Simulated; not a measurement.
# A computed series for BaTiO3: response to strain

The reference is BaTiO3 in the cubic perovskite structure (space group Pm-3m, No. 221; a = 3.970 Å). Axes: x, y, z lie along the cube axes.

Strains are applied to the cell and any free atomic positions relax; under biaxial strain the out-of-plane vector relaxes too.

Calculations: DFT with PBEsol, PAW potentials and a 420 eV plane-wave cutoff, scalar-relativistic without spin-orbit coupling.

Candidates:
(a) biaxial strain +2.40 %, plane normal [001], relaxed out of plane
(b) biaxial strain +3.00 %, plane normal [001], relaxed out of plane
(c) biaxial strain +0.60 %, plane normal [001], relaxed out of plane
(d) biaxial strain +1.20 %, plane normal [001], relaxed out of plane
(e) biaxial strain +1.80 %, plane normal [001], relaxed out of plane

Notes on the quantities. in-plane stress: mean in-plane stress (compression positive).

**Question.** Order them by in-plane stress, highest first.

**Answer.** (c) biaxial strain +0.60 %, plane normal [001], relaxed out of plane (-2.1 GPa), (d) biaxial strain +1.20 %, plane normal [001], relaxed out of plane (-4.0 GPa), (e) biaxial strain +1.80 %, plane normal [001], relaxed out of plane (-5.8 GPa), (a) biaxial strain +2.40 %, plane normal [001], relaxed out of plane (-7.5 GPa), (b) biaxial strain +3.00 %, plane normal [001], relaxed out of plane (-9.1 GPa)

Stability against distortions was not tested. All final runs are without spin polarisation. Many cubic perovskites are stable only at high temperature; tilts and polar distortions were not tested. This is not the structure that BaTiO3 has at room temperature and ambient pressure.
